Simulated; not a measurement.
zincblende CdTe (F-43m) under biaxial stress in the (111) plane

Cell and atoms are relaxed with PBEsol to each stress (compression positive); bands and masses by PBE with spin-orbit coupling, rigid bands (plane waves, PAW). Strains are changes of length against the unloaded cell.

```
CELL_PARAMETERS angstrom
      0.00000     3.24465     3.24465
      3.24465     0.00000     3.24465
      3.24465     3.24465     0.00000
ATOMIC_POSITIONS crystal
  Cd 0.00000 0.00000 0.00000
  Te 0.25000 0.25000 0.25000
```

```json
[
 {"stress (GPa)": "-2.00", "strain [111] (%)": "-2.36", "strain [1−10] (%)": "2.95", "gap (eV)": "0.314", "mean mₑ*": "-"},
 {"stress (GPa)": "-1.00", "strain [111] (%)": "-1.16", "strain [1−10] (%)": "1.42", "gap (eV)": "0.398", "mean mₑ*": "0.062"},
 {"stress (GPa)": "-0.50", "strain [111] (%)": "-0.57", "strain [1−10] (%)": "0.70", "gap (eV)": "0.447", "mean mₑ*": "0.063"},
 {"stress (GPa)": "0", "strain [111] (%)": "0", "strain [1−10] (%)": "0", "gap (eV)": "0.492", "mean mₑ*": "0.064"},
 {"stress (GPa)": "0.50", "strain [111] (%)": "0.57", "strain [1−10] (%)": "-0.68", "gap (eV)": "0.492", "mean mₑ*": "0.066"},
 {"stress (GPa)": "1.00", "strain [111] (%)": "1.13", "strain [1−10] (%)": "-1.35", "gap (eV)": "0.486", "mean mₑ*": "0.068"},
 {"stress (GPa)": "1.50", "strain [111] (%)": "1.69", "strain [1−10] (%)": "-2.00", "gap (eV)": "0.473", "mean mₑ*": "0.069"}
]
```

[111] is the normal of the loaded plane; [11−2] strains as [1−10]. Masses are conductivity masses at 300 K in electron masses, harmonic means over x, y and z. The gap at -2.00 GPa is uncertain: the interpolated bands give 0.314 eV, the k-mesh points alone 0.353 eV.

From the two loads next to zero, find the biaxial modulus and the ratio of out-of-plane to in-plane strain.

Between -0.50 and 0.50 GPa the strain along [1−10] changes by -1.38 % and that along [111] by 1.14 %. The modulus is 1.00/0.0138 = 72 GPa and the ratio of the strains -0.83 (PBEsol, atoms relaxed).

How fast does the gap move on either side of zero load?

Under tension, (0.447 − 0.492) eV over -0.50 GPa = 90 meV/GPa, or about -6.4 eV per unit strain; under compression, (0.473 − 0.492) eV over 1.50 GPa = -13 meV/GPa, or about 1.0 eV per unit strain. The two slopes part by 103 meV/GPa; the gaps used here are resolved to about 0.01 eV, which allows 27 meV/GPa, so they differ.

Masses are those of dilute carriers in rigid bands with one relaxation time, without polarons. Third decimals of gaps are kept for the arithmetic. Every relaxation keeps the zincblende phase (space group R3m under this load), so a transition, a distortion that breaks the symmetry or fracture can't show.
